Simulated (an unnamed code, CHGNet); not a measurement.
Hg (R-3m, No. 166): properties by level of theory

```csv
level (code),lattice constant a (Å),c axis length (Å)
CHGNet 0.3.0 (CHGNet),4.931,4.395
PBE-D3(BJ) (unnamed code),3.626,6.629
PBE-D4 (unnamed code),3.643,6.612
rVV10 (unnamed code),4.154,5.819
r²SCAN (unnamed code),3.945,6.000
PBE0 (unnamed code),3.662,6.823
```

Caveats: the relaxed cell is over 20 % larger in volume than the published cell of α-mercury (CHGNet 0.3.0, rVV10); the relaxation could not lower the start's symmetry, so the cell can be a saddle point above a distorted one (CHGNet 0.3.0, PBE-D3(BJ), PBE-D4, rVV10, r²SCAN, PBE0). The unnamed code's density-functional and Hartree–Fock values are scalar-relativistic unless marked +SOC, with PAW data made under PBE.

Computed values are for the static lattice.

The unnamed code is a quantum-chemistry and plane-wave program.
